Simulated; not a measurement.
Start of a relaxation of fcc Al (1 1 1) on zinc-blende BP (1 1 1) (film strained to the substrate, started from cuts of the bulks and a machine-learned relaxation; slabs B15P15 and Al16, which can lie off the formulas), prepared with a machine-learned potential:

```xyz
46
Lattice="5.5706 0.0000 -0.0046 2.7853 4.8243 -0.0069 0.4458 -1.6296 22.7319" Properties=species:S:1:pos:R:3 pbc="T T T"
B      4.9275     4.1717     0.9941
B      2.1643     2.5449     1.0703
B      4.9397     0.9229     1.0161
B      5.8854     2.5875     3.6937
B      3.1056     0.9784     3.7241
B      3.1066     4.1971     3.6887
B      1.2625     0.9971     6.2979
B      6.8343     4.2127     6.2896
B      4.0485     2.6063     6.2953
B      2.1951    -0.6108     8.9056
B      2.1961     2.6046     8.9037
B      4.9807     0.9967     8.9018
B      5.9072     2.6140    11.4839
B      3.1228     0.9982    11.5458
B      5.9024    -0.6069    11.4885
P      5.8723     2.5436     1.6867
P      3.0849     0.9429     1.6977
P      3.0866     4.1635     1.6940
P      1.2438     0.9826     4.3351
P      6.8225     4.1922     4.3270
P      4.0359     2.5935     4.3327
P      4.9785     4.2151     6.9362
P      2.1926     2.6054     6.9410
P      4.9770     0.9980     6.9395
P      5.9092     2.6054     9.5459
P      3.1247     0.9968     9.5790
P      0.3393    -0.6104     9.5543
P      6.8113     1.0018    12.2056
P      4.0610    -0.6268    12.1952
P      4.0617     2.6303    12.2061
Al     2.9993     1.1993    14.4697
Al     5.8446     1.1921    14.6192
Al     4.3694     3.5602    14.6144
Al     7.1456     3.6607    14.6479
Al     5.7915    -0.4030    17.0024
Al     3.0018    -0.3928    17.0261
Al     7.1906     2.0003    17.0087
Al     4.3975     2.0096    16.9751
Al     5.7965     2.8232    19.4098
Al     3.0224     2.8323    19.4031
Al     4.4088     0.4228    19.3961
Al     1.6047     0.4020    19.4623
Al     3.0280     1.2570    21.6791
Al     5.8551     1.3504    21.8490
Al     1.7080    -1.1546    21.8667
Al     4.5574    -1.0655    21.7205
```

Method: PBE (plane waves to 420 eV, PAW). Spin–orbit coupling is left out; the runs are not spin-polarised. Its k-point mesh 6×6×1, Fermi–Dirac width 0.05 eV.

Held fixed: cell quantities a, b, gamma; free forces relaxed under 0.04 eV/Å.

What does it relax into, and how much energy is released?

The energy falls by 0.624 eV, and the end has space group P1.

```xyz
46
Lattice="5.5681 -0.0001 -0.1679 2.7841 4.8243 -0.0826 -0.2208 -1.6012 22.8993" Properties=species:S:1:pos:R:3 pbc="T T T"
B      4.3244     4.2970     0.9670
B      1.5539     2.6979     1.0384
B      4.3157     1.0950     0.9603
B      5.3371     2.6944     3.5590
B      2.5500     1.0886     3.6487
B      2.5512     4.3049     3.6458
B      0.7744     1.0873     6.3240
B      6.3452     4.3017     6.1554
B      3.5620     2.6969     6.2394
B      1.7872    -0.5168     8.9205
B      1.7882     2.6901     8.9210
B      4.5635     1.0856     8.8372
B      5.5762     2.6937    11.3985
B      2.7952     1.0856    11.5965
B      5.5762    -0.5225    11.4077
P      5.2754     2.6950     1.5700
P      2.4871     1.0872     1.6616
P      2.4895     4.3069     1.6576
P      0.7141     1.0879     4.3511
P      6.2835     4.3030     4.1811
P      3.5006     2.6971     4.2634
P      4.5104     4.3074     6.8658
P      1.7271     2.6915     6.9489
P      4.5038     1.0865     6.8652
P      5.5165     2.6945     9.4434
P      2.7340     1.0864     9.5794
P     -0.0517    -0.5219     9.6158
P      6.4839     1.0892    12.0749
P      3.7589    -0.5603    12.1581
P      3.7655     2.7277    12.1582
Al     2.9016     1.0798    14.8459
Al     5.7864     1.0921    14.5019
Al     4.2396     3.3955    14.5479
Al     7.0087     3.5817    14.4660
Al     5.7534    -0.5328    16.9667
Al     3.0036    -0.5525    17.0588
Al     7.1101     1.8595    16.9407
Al     4.3626     1.9186    17.0207
Al     5.8291     2.6804    19.3831
Al     3.0692     2.6748    19.4169
Al     4.4129     0.2487    19.3759
Al     1.6407     0.2936    19.4626
Al     3.1187     1.0678    21.8941
Al     6.0250     1.0583    21.6475
Al     1.6432    -1.4457    21.7855
Al     4.4508    -1.2245    21.7005
```
